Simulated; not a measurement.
BeSe, thickness series

The reference is BeSe in the zinc blende structure (space group F-43m, No. 216; a = 5.1777 Å). Axes: x, y, z lie along the cube axes.

Free-standing slabs (2 atom(s) a layer) normal to [110] with 15 Å of vacuum; in-plane cell held at bulk.

Calculations: PBE, no SOC.

Task: Only one of these has a direct gap. Which?
A. 1 layer
B. 5 layers
C. 7 layers

Result: A, 1 layer. Computed: 5 layers: indirect, Γ → X; 1 layer: direct at U; 7 layers: indirect, Γ → X

Stability against distortions was not tested. Labels are those of the standard path for the cell's own space group.
